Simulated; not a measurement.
Starting geometry of a relaxation of a model of amorphous Zn₁₂Sb₁₂Se₃₆, as a machine-learned potential (CHGNet) left it. It is a model cell: composition and starting density were chosen by hand, and all elements were melted together.

```
CELL_PARAMETERS angstrom
     11.97230     0.00000     0.00000
      0.00000    11.97230     0.00000
      0.00000     0.00000    11.97230
ATOMIC_POSITIONS crystal
  Zn 0.33304 0.07211 0.81777
  Zn 0.24911 0.37512 0.72279
  Zn 0.07289 0.94800 0.27993
  Zn 0.62454 0.60080 0.18576
  Zn 0.80504 0.20496 0.88505
  Zn 0.07542 0.62924 0.32569
  Zn 0.94573 0.97318 0.02413
  Zn 0.28903 0.40464 0.38773
  Zn 0.26374 0.99607 0.10051
  Zn 0.56535 0.48323 0.85231
  Zn 0.02607 0.90703 0.78004
  Zn 0.72601 0.34819 0.36070
  Sb 0.35936 0.70347 0.18109
  Sb 0.00535 0.16672 0.56205
  Sb 0.28899 0.32496 0.03484
  Sb 0.51141 0.82052 0.88227
  Sb 0.79670 0.69140 0.45229
  Sb 0.31357 0.60493 0.62839
  Sb 0.87855 0.45522 0.64395
  Sb 0.47215 0.14480 0.43078
  Sb 0.56971 0.21675 0.07708
  Sb 0.91385 0.57802 0.04540
  Sb 0.68915 0.91982 0.22090
  Sb 0.26725 0.90130 0.53436
  Se 0.94790 0.98822 0.44657
  Se 0.38025 0.25892 0.26346
  Se 0.96617 0.79438 0.93863
  Se 0.08236 0.08123 0.12304
  Se 0.24531 0.11728 0.52212
  Se 0.48979 0.09946 0.67417
  Se 0.66216 0.15101 0.31092
  Se 0.49540 0.93442 0.56092
  Se 0.96870 0.80338 0.59494
  Se 0.60248 0.75328 0.34179
  Se 0.09669 0.31626 0.38526
  Se 0.52928 0.65922 0.73671
  Se 0.35912 0.47258 0.88662
  Se 0.90775 0.39132 0.88045
  Se 0.76330 0.06902 0.03591
  Se 0.32174 0.74995 0.96632
  Se 0.69244 0.49641 0.51266
  Se 0.97549 0.46917 0.41431
  Se 0.23270 0.90182 0.75210
  Se 0.13142 0.59252 0.11741
  Se 0.44240 0.50435 0.16375
  Se 0.79625 0.26483 0.55428
  Se 0.11490 0.52842 0.68082
  Se 0.08034 0.39756 0.09556
  Se 0.94111 0.09620 0.76410
  Se 0.77702 0.79774 0.64670
  Se 0.66353 0.76806 0.06397
  Se 0.28123 0.91235 0.28672
  Se 0.20180 0.22433 0.85196
  Se 0.38719 0.40069 0.57132
  Se 0.60844 0.28057 0.86903
  Se 0.94866 0.78036 0.27937
  Se 0.26747 0.61293 0.39543
  Se 0.43368 0.03724 0.99955
  Se 0.76107 0.44995 0.18903
  Se 0.77111 0.54803 0.84627
```

Method: PBE-D3(BJ), scalar-relativistic without spin-orbit coupling, PAW (unnamed code default set, large-core Se) (plane waves to 420 eV). Sampling: one k-point at (1/4, 1/4, 1/4); Fermi-Dirac width 0.05 eV; no spin polarisation. The cell may change its volume and shape.

Cut-offs for bonds: Zn-Zn 2.93 Å, Zn-Sb 3.13 Å, Zn-Se 2.84 Å, Sb-Sb 3.34 Å, Sb-Se 3.20 Å, Se-Se 2.76 Å.

### Question
What does the relaxation do?

### Answer
The energy falls by 163 meV/atom in 48 steps, and the largest force component goes from 1.01 to 0.022 eV/Å. The run converged. The volume changes by -11.3 %, to 1521.9 Å³ (the energy change holds a step of up to some meV/atom where a fresh plane-wave basis is taken at the new cell). Stress components of up to 0.0 GPa stay. Mean coordination at one set of cut-offs (metal atoms count anions alone where O, N, F or Cl are present): Zn 3.92 to 4.00, Sb 4.75 to 4.83, Se 3.11 to 3.22.

### Question
How do the atoms move (Å, apart from the cell's own change and a common shift)?

### Answer

```csv
atom,dx,dy,dz
Sb13,0.37,-0.90,-2.66
Sb17,-1.19,0.93,-0.49
Sb21,0.37,0.46,1.46
Se50,-1.12,-0.38,1.01
Se26,0.34,-1.10,1.00
Se58,0.70,0.13,1.26
Sb16,0.80,1.18,0.19
Zn10,0.92,-0.60,-0.83
Sb19,-0.22,1.21,-0.59
Se57,0.75,-1.03,-0.35
Zn2,-1.25,0.34,0.12
Se49,-0.98,-0.73,-0.26
Se30,0.47,0.05,1.07
Se31,0.93,0.39,0.59
Se40,0.18,1.08,-0.29
Sb20,0.76,0.27,0.77
Zn8,-0.22,-0.95,0.53
Se34,-0.91,0.23,-0.56
Se56,-0.79,0.20,-0.70
Se46,-0.29,0.69,0.72
Zn1,-0.44,0.02,-0.93
Zn6,0.99,-0.08,-0.25
Zn7,0.82,0.57,-0.12
Se41,-0.74,0.60,-0.32
Sb18,0.19,-0.13,-0.95
Se52,-0.58,-0.76,0.11
Se53,-0.69,-0.63,0.23
Sb22,0.01,0.93,0.06
Se39,0.64,0.60,0.30
Se54,-0.66,-0.45,0.47
Se45,0.02,-0.75,-0.48
Se47,-0.26,0.75,-0.39
Zn9,0.35,-0.68,0.43
Zn12,0.35,0.80,-0.02
Se27,0.82,0.30,-0.07
Se37,-0.76,-0.24,-0.24
Sb14,-0.30,0.29,0.67
Se36,-0.15,-0.66,0.38
Se33,0.37,0.25,-0.57
Sb23,-0.14,0.26,-0.66
Se28,0.50,0.06,0.50
Se43,0.23,-0.57,-0.31
Sb15,-0.18,-0.56,-0.33
Se35,-0.53,-0.31,0.26
Se29,0.01,-0.16,0.64
Se48,0.14,-0.31,0.54
Se60,0.61,0.08,-0.09
Zn11,-0.03,-0.20,-0.44
Se25,-0.28,0.12,0.35
Se55,-0.33,-0.24,0.21
Zn3,-0.42,0.01,0.14
Se32,0.43,0.01,-0.08
Se38,0.38,-0.15,-0.12
Se51,0.06,-0.11,-0.40
Sb24,0.20,-0.34,-0.12
Zn4,-0.36,0.00,-0.07
Se42,-0.01,0.27,-0.20
Se59,0.06,0.20,-0.12
Zn5,-0.08,-0.19,0.01
Se44,0.11,-0.07,0.03
```
